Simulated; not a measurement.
System: interstitial H in spinel ZnGa2O4 (charge state +1). These are PBE, PAW (plane waves to 420 eV) values and carry that method's errors.

Settings: 56 host sites, the relaxed PBE lattice, the Γ point alone, smearing 0.01 eV, spin-restricted, no image-charge correction. Energies are static. The charge state is imposed; whether it is stable for some Fermi level was not computed. Sites that were not tried may lie lower.

Barriers: single points on a 2×2×2 k-point mesh shifted by half a step at the bands' geometries.

Relaxed starting cell (atoms counted from 1):

```
CELL_PARAMETERS angstrom
      8.44821     0.00000     0.00000
      0.00000     8.44821     0.00000
      0.00000     0.00000     8.44821
ATOMIC_POSITIONS crystal
  Zn 0.99782 0.99944 0.50115
  Zn 0.25658 0.75356 0.25584
  Ga 0.37816 0.12693 0.37770
  Ga 0.62658 0.87609 0.37626
  Ga 0.87234 0.87416 0.12500
  Ga 0.12739 0.10431 0.12859
  O  0.11369 0.87747 0.11412
  O  0.35757 0.14023 0.13618
  O  0.61433 0.11457 0.38691
  O  0.13734 0.40158 0.13767
  O  0.38806 0.89048 0.38806
  O  0.36171 0.36300 0.36330
  O  0.89254 0.11418 0.11525
  O  0.13569 0.13838 0.35931
  Zn 0.97999 0.51378 0.97865
  Zn 0.25172 0.24906 0.75501
  Ga 0.37587 0.62579 0.87555
  Ga 0.62341 0.37500 0.87388
  Ga 0.87231 0.37522 0.62473
  Ga 0.12600 0.62696 0.62449
  O  0.11347 0.38614 0.61949
  O  0.36344 0.63793 0.63717
  O  0.61384 0.61353 0.88761
  O  0.13724 0.86548 0.63578
  O  0.38731 0.38741 0.88975
  O  0.36262 0.86376 0.86434
  O  0.88781 0.61356 0.61384
  O  0.13657 0.63855 0.86105
  Zn 0.50003 0.00036 0.99915
  Zn 0.74913 0.75108 0.74935
  Ga 0.87546 0.12450 0.87621
  Ga 0.12473 0.87456 0.87265
  Ga 0.37596 0.87640 0.62661
  Ga 0.62561 0.12524 0.62621
  O  0.61359 0.88791 0.61381
  O  0.86409 0.13699 0.63796
  O  0.11453 0.11431 0.89327
  O  0.63544 0.36338 0.63632
  O  0.88735 0.88704 0.88765
  O  0.86003 0.36153 0.86101
  O  0.38652 0.11463 0.61450
  O  0.63716 0.13701 0.86482
  Zn 0.50026 0.50162 0.50070
  Zn 0.75365 0.24965 0.25156
  Ga 0.87522 0.62498 0.37596
  Ga 0.12558 0.36912 0.39010
  Ga 0.38530 0.37322 0.12625
  Ga 0.62452 0.62680 0.12601
  O  0.61699 0.38624 0.11438
  O  0.86132 0.63779 0.13648
  O  0.11527 0.61150 0.38627
  O  0.63579 0.86572 0.13759
  O  0.88953 0.38646 0.38841
  O  0.86418 0.86299 0.36291
  O  0.38783 0.61357 0.11525
  O  0.63728 0.63750 0.36385
  H  0.15297 0.51174 0.17193
```
Cell charge +1.

End state 1 differs by these moves (Å; atoms that move under 0.08 Å are left out):

| atom | element | Δx | Δy | Δz |
|---|---|---|---|---|
| 2 | Zn | 0.12 | 0.16 | -0.16 |
| 6 | Ga | -0.02 | 0.19 | -0.04 |
| 7 | O | 0.00 | 0.11 | -0.01 |
| 10 | O | -0.02 | -0.31 | 0.02 |
| 15 | Zn | 0.12 | -0.16 | 0.16 |
| 20 | Ga | -0.02 | -0.04 | 0.19 |
| 28 | O | 0.00 | -0.01 | 0.11 |
| 45 | Ga | -0.08 | 0.00 | 0.02 |
| 46 | Ga | -0.01 | -0.07 | -0.07 |
| 47 | Ga | -0.08 | 0.02 | 0.00 |
| 51 | O | -0.02 | 0.02 | -0.31 |
| 57 | H | -0.47 | 0.57 | 0.57 |

### Question
Predict the forward and backward barriers to end state 1 from PBE, PAW.

### Answer
forward 0.38 eV, backward 0.38 eV; at the saddle point atom 57 has neighbours Ga at 1.95; 2 O at 1.25 Å. The saddle point's order was not checked, and it lies on a symmetry element of the cell, where a band can be held.
